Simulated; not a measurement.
# Response to strain in TlBr

Start from TlBr in the CsCl type structure (space group Pm-3m, No. 221).

```
TlBr
1.0
    4.05322     0.00000     0.00000
    0.00000     4.05322     0.00000
    0.00000     0.00000     4.05322
Tl Br
1 1
Direct
  0.00000   0.00000   0.00000
  0.50000   0.50000   0.50000
```

Cartesian axes are those of the cell as printed.

Strains are applied to the cell and any free atomic positions relax.

Computed with PBE/PAW, no spin-orbit coupling.

Notes on the quantities. pressure: mean of the normal stresses, compression positive.

```csv
change,pressure,band gap,volume per atom
base,-0.01 GPa,1.99 eV,33.29 Å³
tensor shear ε_xy = +0.29 %,-0.01 GPa,1.99 eV,33.29 Å³
tensor shear ε_xy = +1.43 %,0.02 GPa,1.98 eV,33.29 Å³
tensor shear ε_xy = +0.86 %,0.00 GPa,1.99 eV,33.29 Å³
tensor shear ε_xy = +0.57 %,0.00 GPa,1.99 eV,33.29 Å³
tensor shear ε_xy = +1.71 %,0.03 GPa,1.98 eV,33.28 Å³
tensor shear ε_xy = +2.00 %,0.04 GPa,1.98 eV,33.28 Å³
tensor shear ε_xy = +1.14 %,0.01 GPa,1.99 eV,33.29 Å³
```

Spin-orbit coupling, missing from the scalar runs, can matter with Tl. Whether these cells are dynamically stable was not tested.
